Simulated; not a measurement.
Consider a 45-atom cell of Bi2(Te,Se)3 started in the tetradymite structure, site fractions Te 0.148, Se 0.852, short-range order -0.03 among the nearest mixed sites (0 is random, a negative value favours unlike neighbours), space group P1 at the end. Its start:

```yaml
crystal:
  lattice:
    - [12.65111, 0.00000, 0.00000]
    - [-6.32556, 10.95618, 0.00000]
    - [0.00000, -2.43471, 9.71728]
  atoms:
    - { symbol: Bi, position: [0.13333, 0.26667, 0.20000] }
    - { symbol: Bi, position: [0.13333, 0.60000, 0.20000] }
    - { symbol: Bi, position: [0.13333, 0.93333, 0.20000] }
    - { symbol: Bi, position: [0.46667, 0.26667, 0.20000] }
    - { symbol: Bi, position: [0.46667, 0.60000, 0.20000] }
    - { symbol: Bi, position: [0.46667, 0.93333, 0.20000] }
    - { symbol: Bi, position: [0.80000, 0.26667, 0.20000] }
    - { symbol: Bi, position: [0.80000, 0.60000, 0.20000] }
    - { symbol: Bi, position: [0.80000, 0.93333, 0.20000] }
    - { symbol: Bi, position: [0.20000, 0.40000, 0.80000] }
    - { symbol: Bi, position: [0.20000, 0.73333, 0.80000] }
    - { symbol: Bi, position: [0.20000, 0.06667, 0.80000] }
    - { symbol: Bi, position: [0.53333, 0.40000, 0.80000] }
    - { symbol: Bi, position: [0.53333, 0.73333, 0.80000] }
    - { symbol: Bi, position: [0.53333, 0.06667, 0.80000] }
    - { symbol: Bi, position: [0.86667, 0.40000, 0.80000] }
    - { symbol: Bi, position: [0.86667, 0.73333, 0.80000] }
    - { symbol: Bi, position: [0.86667, 0.06667, 0.80000] }
    - { symbol: Se, position: [0.00000, 0.00000, 0.00000] }
    - { symbol: Se, position: [0.00000, 0.33333, 0.00000] }
    - { symbol: Se, position: [0.00000, 0.66667, 0.00000] }
    - { symbol: Se, position: [0.33333, 0.00000, 0.00000] }
    - { symbol: Te, position: [0.33333, 0.33333, 0.00000] }
    - { symbol: Se, position: [0.33333, 0.66667, 0.00000] }
    - { symbol: Se, position: [0.66667, 0.00000, 0.00000] }
    - { symbol: Se, position: [0.66667, 0.33333, 0.00000] }
    - { symbol: Se, position: [0.66667, 0.66667, 0.00000] }
    - { symbol: Te, position: [0.07033, 0.14067, 0.63300] }
    - { symbol: Se, position: [0.07033, 0.47400, 0.63300] }
    - { symbol: Te, position: [0.07033, 0.80733, 0.63300] }
    - { symbol: Se, position: [0.40367, 0.14067, 0.63300] }
    - { symbol: Se, position: [0.40367, 0.47400, 0.63300] }
    - { symbol: Se, position: [0.40367, 0.80733, 0.63300] }
    - { symbol: Se, position: [0.73700, 0.14067, 0.63300] }
    - { symbol: Se, position: [0.73700, 0.47400, 0.63300] }
    - { symbol: Se, position: [0.73700, 0.80733, 0.63300] }
    - { symbol: Se, position: [0.26300, 0.52600, 0.36700] }
    - { symbol: Te, position: [0.26300, 0.85933, 0.36700] }
    - { symbol: Se, position: [0.26300, 0.19267, 0.36700] }
    - { symbol: Se, position: [0.59633, 0.52600, 0.36700] }
    - { symbol: Se, position: [0.59633, 0.85933, 0.36700] }
    - { symbol: Se, position: [0.59633, 0.19267, 0.36700] }
    - { symbol: Se, position: [0.92967, 0.52600, 0.36700] }
    - { symbol: Se, position: [0.92967, 0.85933, 0.36700] }
    - { symbol: Se, position: [0.92967, 0.19267, 0.36700] }
```

The mixing enthalpy is taken against the end members in the tetradymite type, relaxed in the same cell and mesh.

The numbers are results of PBE+D3(BJ) (plane waves to 420 eV, PAW), not measurements. Scalar-relativistic, without spin–orbit coupling; with elements this heavy it can move edges by tenths of an eV. Its k-point mesh 2×2×3, Fermi–Dirac width 0.01 eV.

```json
[
 {"end member": "Bi2Te3", "weight": "0.148", "volume per atom (Å³)": "33.72"},
 {"end member": "Bi2Se3", "weight": "0.852", "volume per atom (Å³)": "28.19"}
]
```

Predict the alloy's volume, bond lengths, mixing enthalpy and gap.


| Item | Value |
|---|---|
| volume per atom | 29.05 Å³ |
| Bi–Se bonds | 2.978 Å on average, from 2.847 to 3.108 (93) |
| Bi–Te bonds | 3.087 Å on average, from 3.022 to 3.173 (15) |
| mixing enthalpy per site of the mixed sublattice | 9 meV |
| departure of the mean lattice parameter from Vegard's line | under 0.15 %, inside the noise of the relaxations |
| PBE gap over the mesh and listed points off it | 0.16 eV |
